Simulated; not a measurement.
Take WC (space group P-6m2, No. 187; a = 2.9226 Å, c = 2.8464 Å; relaxed with 0.1 eV smearing) as the base. Axes: x lies along a and z along c of the hexagonal cell.

(Cell as relaxed with PBE.)

Levels (PAW, earlier PAW set): PBE (420 eV, no spin-orbit coupling); r2SCAN (500 eV, scalar-relativistic without spin-orbit coupling).

Each level relaxes its own structure.

```csv
base,PBE,r2SCAN
volume per atom,10.53 Å³,10.42 Å³
lattice parameter a,2.923 Å,2.913 Å
band gap,zero,zero
```

One thing is altered: uniaxial stress, 0.5 GPa compression along x, with the cell and atoms free to relax against it.

| quantity | PBE | r2SCAN |
|---|---|---|
| energy relative to the base (free energy F) | 0.0 meV/atom | (withheld) |
| shortest interatomic distance | 2.207 Å | (withheld) |
| band gap | zero | (withheld) |

Q: Predict the r2SCAN column.

A: 
- energy relative to the base (free energy F), r2SCAN: 0.0 meV/atom
- shortest interatomic distance, r2SCAN: 2.199 Å
- band gap, r2SCAN: zero

PBE's shortest interatomic distance lies 0.008 Å above r2SCAN's (0.3 %); the two agree on the energy relative to the base and band gap. Neither level is exact; r2SCAN is the comparison here, not a measurement.

Load acts through the strain it causes; cell and atoms are relaxed under it. Beyond what the load breaks, stability against distortions was not tested. All final runs are without spin polarisation.
